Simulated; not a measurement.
```
CELL_PARAMETERS angstrom
      4.18609     0.00000     0.00000
      0.00000     5.91401     0.00000
      0.00000     0.00000    28.14938
ATOMIC_POSITIONS crystal
  Ge 0.00000 0.99919 0.00312
  Ge 0.50000 0.24201 0.99733
  Ge 0.50000 0.47541 0.07143
  Ge 0.00000 0.72184 0.07132
  Ge 0.00000 0.98011 0.14286
  Ge 0.50000 0.22710 0.14341
  Ge 0.50000 0.47940 0.21493
  Ge 0.00000 0.72663 0.21493
  Ge 0.00000 0.98011 0.28700
  Ge 0.50000 0.22710 0.28646
  Ge 0.50000 0.47541 0.35843
  Ge 0.00000 0.72184 0.35855
  Ge 0.00000 0.99919 0.42674
  Ge 0.50000 0.24201 0.43253
  Zn 0.50000 0.50542 0.50005
  Se 0.00000 0.76387 0.50232
  Zn 0.00000 0.02783 0.57363
  Se 0.50000 0.26840 0.57427
  Zn 0.50000 0.52403 0.64465
  Se 0.00000 0.76699 0.64383
  Zn 0.00000 0.02332 0.71493
  Se 0.50000 0.26622 0.71493
  Zn 0.50000 0.52403 0.78521
  Se 0.00000 0.76699 0.78604
  Zn 0.00000 0.02783 0.85623
  Se 0.50000 0.26840 0.85559
  Zn 0.50000 0.50542 0.92982
  Se 0.00000 0.76387 0.92754
```

These are PBE (plane waves to 420 eV, PAW) values and carry that method's errors. Spin–orbit coupling is left out; PBE gaps are too small against experiment. Its k-point mesh 8×5×1, Fermi–Dirac width 0.01 eV.

This cell holds two materials in layers. Name them, and give its gap.

A (110) superlattice of 7 layers of Ge and 7 of ZnSe (both in the zinc blende type), in-plane lattice that of GaAs strained by +3 %; the cell holds Ge14Zn7Se7; the substrate's cell, relaxed on its own mesh, departs from cubic by 0.1 %.
```
Property                                                                                          Result
-----------------------------------------------------------------------  -------------------------------
strain of bulk Ge held on this lattice, in plane and along the normal    +2.75 and +2.65 %, then -1.01 %
strain of bulk ZnSe held on this lattice, in plane and along the normal  +3.27 and +3.16 %, then -1.97 %
PBE gap of the superlattice over the mesh and listed points off it                         under 0.05 eV
```
